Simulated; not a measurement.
Take a 16-atom supercell of NaBr in the rock salt structure (space group Fm-3m, No. 225; a = 6.036 Å) at its relaxed geometry as the base.

Level of theory: PBE, PAW, cutoff 420 eV, without spin-orbit coupling.

One neutral defect a cell, atoms relaxed at fixed cell.

One change was made to it. Results:

| quantity | base | after |
|---|---|---|
| largest displacement of a host atom from its site in the perfect cell | – | 0.05 Å |
| pressure | 0.0 GPa | -0.1 GPa |

Which change produced these results?
(A) Na vacancy
(B) Na interstitial (started 2.13 Å from the nearest host atom)
(C) K on a Na site, symmetric start

A, Na vacancy. For comparison, the pressure in the other runs: Na interstitial (started 2.13 Å from the nearest host atom) gives 2.8 GPa; K on a Na site, symmetric start gives 1.0 GPa.

The magnetic state is the one reached from the starting moments; the real material's order can differ, and small cells can't hold many antiferromagnetic ones. The cell is small, so the values are those of an ordered compound at a high defect concentration; dilute-limit values will differ. A case with no gap was solved on a k-mesh chosen for an insulator, which is coarse for it. Defects with a symmetric start kept the site's symmetry and may sit on a saddle; the others started slightly shaken. Seeded moments were not kept for Na interstitial (started 2.13 Å from the nearest host atom) and K on a Na site.
